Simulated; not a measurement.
## Hypothetical I4_132 B: carrier doping

Take B (space group I4_132, No. 214; a = 4.633 Å; a hypothetical phase, not in the database extracts checked) as the base.

Carriers are added at fixed cell with a uniform background; the Fermi–Dirac width is that of 300 K.

Method: DFT with PBEsol, PAW potentials and a 420 eV plane-wave cutoff, spin-orbit coupling left out.

Notes on the quantities. Fermi level from band edge: Fermi level relative to the doped band's edge (positive inside the band; to 0.05 eV).

```tsv
hole density (10^21 cm⁻³)	Fermi level from band edge (eV)
1	0.10
1.5	?
2	0.20
10	0.55
```

Question: Fit E_F = C n^s, fitted as a line in log–log form (a parabolic band gives s = 2/3) to the rows shown and predict the withheld row.

Answer: Least squares on the printed values gives C = 0.11 eV, s = 0.72 (largest residual 0.02 eV); this predicts 0.15 eV, and the run gives 0.15 eV, in agreement.

Charged cell with a jellium background: band edges are those of the host's band count, energies are not comparable with the neutral cell, and many-body gap narrowing is missing. Whether these cells are dynamically stable was not tested.
